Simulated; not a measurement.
Take SnS2 in the CdI2 type structure (space group P-3m1, No. 164; a = 3.626 Å, c = 5.574 Å; layered, stacked along the Cartesian z axis) as the base. Axes: x lies along a and z along c of the hexagonal cell.

Calculations: PBEsol-D3(BJ) (PAW, no spin-orbit coupling).

For the base:

| Quantity | Result |
|---|---|
| Gap character | indirect, K–Γ (87 % along) → k = (0, 0.455, 1/3) in the run's primitive reciprocal basis |
| Shortest interatomic distance | 4.838 bohr |

One thing is altered: compressive biaxial strain of 4.92 % in the plane normal to [001], as in epitaxy on a mismatched substrate; the out-of-plane cell vector and the atoms relax.

Problem. What happens to the gap character, in-plane stress and shortest interatomic distance?

Solution. The gap stays indirect. The valence-band maximum, on the K–Γ line (87 % along) in the base, moves off it to k = (0, 0.091, 0.167) among the points sampled. The conduction-band minimum stays at an equivalent point: it reads (0, 0.455, 1/3) in the base and (0, 0.455, -1/3) in the strained cell only because the two cells' in-plane axes are chosen differently relative to the layer; the mean in-plane stress (compression positive) is +9.5 GPa; the shortest interatomic distance decreases by 0.084 bohr, from 4.838 bohr to 4.754 bohr.

Stability against distortions was not tested.
